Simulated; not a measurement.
ZnSe (F-43m), PBE with spin-orbit coupling, rigid bands: Condition of this run: functional PBE, cell relaxed with it. band gap 1.03 eV, N_c = 7.41e17 cm⁻³ and N_v = 2.76e19 cm⁻³ at 300 K, conductivity masses of 0.0984 mₑ (electrons) and 0.721 mₑ (holes). Take k_BT = 0.02585 eV.

Question: What thermal injection velocity √(2k_BT/πm) limits a ballistic channel?

Answer: 1.72e7 cm/s for electrons and 6.34e6 cm/s for holes, a ratio of √(m_h/m_e) = 2.71, for dilute carriers.

Question: Find the intrinsic carrier density and the intrinsic Fermi level.

Answer: n_i = √(N_c N_v) exp(−E_g/2k_BT) = 4.52e18 × exp(−19.92) = 1.0e10 cm⁻³. The level lies (k_BT/2) ln(N_v/N_c) = 47 meV from mid-gap (positive towards the conduction band). Each 0.1 eV added to the gap lowers n_i by a factor of 6.9.

Rigid, parabolic bands with the computed gap; masses take one relaxation time for all states.
